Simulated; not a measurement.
V_W in bcc W (start: the W site; 54-site cell, 4×4×4 shifted sampling), host crystal and elements as references (Δμ(W) = 0.00 eV; only phases computed here count, gases as isolated molecules at 0 K). All values below come from PBE, PAW (plane waves to 420 eV). In charge state 0 (not spin-polarised) the formation energy is 3.11 eV. The crystal has 6.19 × 10^22 W sites per cm³.

**Question.** Estimate the equilibrium concentration at 1100 K in the dilute limit, leaving out vibrational entropy and degeneracy.

**Answer.** kT = 0.0948 eV; c = N exp(−E_f / kT) = 6.19 × 10^22 × exp(−32.8) ≈ 3 × 10^8 cm^-3. An error of 0.2 eV in E_f moves this by a factor of 8.
